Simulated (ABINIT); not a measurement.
## Sensitivity of a calculation on PtAl2 (P1, 3 atoms in the cell) to its settings

```xyz
3
Lattice="0.0000 2.9550 2.9550 2.9550 0.0000 2.9550 2.9550 2.9550 0.0000" Properties=species:S:1:pos:R:3 pbc="T T T"
Al     1.4842     1.5021     1.4980
Al     4.4631     4.4121     4.3997
Pt    -0.0373    -0.0042     0.0123
```

Base run A: PBE, norm-conserving pseudopotentials (PseudoDojo nc-sr-05 PBE standard) in ABINIT, self-consistent single point.

Its settings: pseudos = [Al.upf, Pt.upf]; ecut = 42 Ha; occopt = 6; tsmear = 0.1 eV; ngkpt = 5 5 5; nshiftk = 1; shiftk = 0 0 0; potentials = PseudoDojo nc-sr-05 PBE standard; nband = 17; kptopt = 1; nstep = 80; tolvrs = 1e-12.

The starting cell has typed, rounded lattice constants, without a prior relaxation at this level. Its atoms were displaced at random from the sites of space group no. 225. Spin polarisation is off.

ΔF is the free energy per atom less that of run A. A dash stands where there is no value to compare (another energy zero or no entropy term, no result, no spin, no clean gap, or a mesh too coarse for one). Absolute energies have different zeros for different potentials, functionals, Hubbard and dispersion terms and are not compared across them.

Run A gave: pressure (GPa) 2.81; largest force (eV/Å) 0.526; k-points 63.

Runs:
- B: occopt: 6 → 3
- C: lattice scaled by 0.97; ecut: 42 Ha → 25 Ha
- D: tolvrs: 1e-12 → default; toldfe: default → 3.7e-12 Ha
- E: tsmear: 0.1 eV → 0.03 eV; ngkpt: 5 5 5 → 4 4 4
- F: diemac: default → 1
- G: tolvrs: 1e-12 → 1e-05
- H: potentials: PseudoDojo nc-sr-05 PBE standard → PseudoDojo nc-sr-04 LDA standard; ixc: default → 1 [LDA (Teter Pade)]
- I: boxcutmin: default → 1.8

### Question
What does run C change against A?

### Answer
The free energy goes up by 490 meV/atom, the pressure goes from 2.81 to -1.02 GPa and the largest force goes from 0.526 to 0.759 eV/Å. Compression alone would raise the pressure. Its fall is an artefact of the 25 Ha cutoff, which is too low here and adds a negative basis-set (Pulay) stress. The low cutoff also raises the free energy, so the 490 meV/atom is not the cost of compression alone.

| run | ΔF (meV/atom) | pressure (GPa) | largest force (eV/Å) | k-points |
|---|---|---|---|---|
| A | 0.00 | 2.81 | 0.526 | 63 |
| B | -12.9 | 2.93 | 0.540 | 63 |
| C | 489.9 | -1.02 | 0.759 | 63 |
| D | 0.00 | 2.81 | 0.526 | 63 |
| E | -11.6 | 2.98 | 0.553 | 36 |
| F | 0.00 | 2.81 | 0.526 | 63 |
| G | 0.00 | 2.81 | 0.526 | 63 |
| H | – | -3.57 | 0.466 | 63 |
| I | 0.00 | 2.81 | 0.526 | 63 |
